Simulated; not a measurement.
Input and output of a zone-centre phonon calculation for a (001) slab of Pb (cut from a parent of space group no. 194; 4 atoms in the cell).

Computed with PBE, PAW files (plane waves).

```
CELL_PARAMETERS angstrom
      3.52437     0.00000     0.00000
     -1.76218     3.05219     0.00000
      0.00000     0.00000    22.62150
ATOMIC_POSITIONS crystal
  Pb 0.00000 0.00000 0.69056
  Pb 0.00000 0.00000 0.43648
  Pb 0.33333 0.66667 0.30944
  Pb 0.66667 0.33333 0.56352
```

Reference input (self-consistent single point, DFT, PBE, plane waves, PAW files): kpoints.mp_grid.grid = 11 11 1; hamiltonian.xc = pbe; hamiltonian.pseudopotentials = {kind: paw} (the program's default PAW files); scf.occupations.method = fermi_dirac; scf.occupations.width = 0.136 eV. This run's input differs from it in these lines:

```diff
@@ -17,6 +17,4 @@
   occupations: { method: fermi_dirac, width: 0.136 }
-output:
-  forces: true
-  eigenvalues: true
-  stress: true
+phonons:
+  method: dfpt
```

Output (repeated stretches shortened):

```
SCF iter   1: F=—  HF=-47635.121881 eV  |F-HF|=—  |Δ(HF+E_count)|=         —  Δρ=6.38e-3  dr2=7.01e-1  ethr=1.18e-3  ⟨swp⟩=1.0  Hψ=7776  notcnv=0
all-band conjugate gradients solve this SCF's bands
preconditioner: auto → LDOS
SCF iter   2: F=—  HF=-47635.027374 eV  |F-HF|=—  |Δ(HF+E_count)|=   9.45e-2  Δρ=4.48e-3  dr2=1.74e-1  ethr=1.18e-3  ⟨swp⟩=4.0  Hψ=2835  notcnv=0  defer=2
   [... lines left out ...]
SCF iter   8: F=—  HF=-47635.012056 eV  |F-HF|=—  |Δ(HF+E_count)|=   1.03e-7  Δρ=1.92e-6  dr2=1.40e-8  ethr=2.86e-10  ⟨swp⟩=2.0  Hψ=2258  notcnv=0  defer=2
SCF iter   9: F=—  HF=-47635.012056 eV  |F-HF|=—  |Δ(HF+E_count)|=   6.07e-9  Δρ=4.66e-7  dr2=3.77e-10  ethr=2.50e-11  ⟨swp⟩=3.0  Hψ=2394  notcnv=0  defer=2
SCF iter  10: F=—  HF=-47635.012056 eV  |F-HF|=—  |Δ(HF+E_count)|=  4.22e-10  Δρ=1.12e-7  dr2=4.68e-11  ethr=1.00e-12  ⟨swp⟩=3.0  Hψ=2599  notcnv=0  defer=2
SCF iter  11: F=-47635.012056 eV  HF=-47635.012056 eV  |F-HF|=6.55e-11  |Δ(HF+E_count)|=  7.28e-12  Δρ=3.85e-8  dr2=6.30e-12  ethr=1.00e-12  ⟨swp⟩=9.0  Hψ=7335  notcnv=0
SCF 1 converged in 11 iterations: F = -47635.012056 eV  dr2 = 6.30e-12
DFPT response loops at Γ: preconditioner auto → none (partly filled bands, converged f_vac=0.445); β = 0.50; Broyden in place of MSR1
Free energy (F): -47635.012056 eV
Internal energy: -47634.889508 eV  (E = F + TS)
E sigma→0 (E₀):  -47634.950782 eV
Entropy (-TS):   -0.122549 eV (-30.637 meV/atom)
Fermi energy:    3.730190 eV
--- Phonons (Γ-DFPT): 8 representative perturbations + reference, on 36 of 121 k-points (Σ response iterations 24) ---
  k mesh reduced under 2 symmetry operations, with k and −k counted as one. Each operation leaves every solved perturbation unchanged …
  ASR residual: 5.637e-4 → 0.000e0 eV/Å²; symmetrization residual: 9.671e-5 eV/Å²
  ASR residual per site (eV/Å²): 4.63e-4 5.64e-4 5.51e-4 5.06e-4
  Γ frequencies (cm⁻¹): 0.00 0.00 0.00 12.87 12.87 24.55 24.55 31.32 31.32 35.20 57.77 71.91
  non-analytic LO–TO correction: not included (Born effective charges unavailable; polar crystals: no LO–TO splitting at Γ)
```

The run converged in 11 iterations. 

Summary of the result:
```
Quantity                                                                                       Result
--------------------------------------------------------  -------------------------------------------
Free energy E − TS (on the zero of these files)                                        -47635.0121 eV
Fermi level (on the code's own zero)                                                          3.73 eV
Zone-centre frequencies (cm⁻¹; negative means imaginary)  0, 0, 0, 13, 13, 25, 25, 31, 31, 35, 58, 72
```

The starting cell comes from a database of computed structures (which also holds hypothetical and non-ambient phases and stackings), without a prior relaxation at this level. The parent is a double-hcp stacking of lead, whose ordinary phase is fcc. The slab is cut from that crystal, and its faces are unrelaxed: forces reach 0.32 eV/Å, so the frequencies are curvatures away from equilibrium, not the modes of a relaxed slab. Spin-orbit coupling is off. The two faces of this cut differ, and no dipole correction was used.

Cost on one core of a shared machine: roughly 4 min.

Keys are those of the program.
